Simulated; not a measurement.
# MoTe2: element substitutions

Start from MoTe₂ in the 2H-MoS2 type structure (space group P6_3/mmc, No. 194; a = 3.542 Å, c = 14.182 Å; layered, stacked along the Cartesian z axis).

Each row replaces one element on all its sites; cell and atoms are relaxed.

Computed with DFT with r2SCAN+rVV10, PAW potentials and a 500 eV plane-wave cutoff, no spin-orbit coupling, earlier PAW set.

Task: Only one of these keeps a band gap. Which?
A) Mo → Pb
B) Te → Ge
C) Te → S

Result: C, Te → S. Computed: Te → S: 1.01 eV; Mo → Pb: zero; Te → Ge: zero

With Te present, leaving out spin-orbit coupling can change the band edges. No phonon test of stability was made. As relaxed here, PbTe2 and MoGe2 are hypothetical phases, not in the database extracts checked. The final runs are not spin-polarised. MoGe2 changed shape or symmetry markedly on relaxing and may have left the parent's structure type. MoGe2 has a high density of states at the Fermi level and may be magnetic at this level.
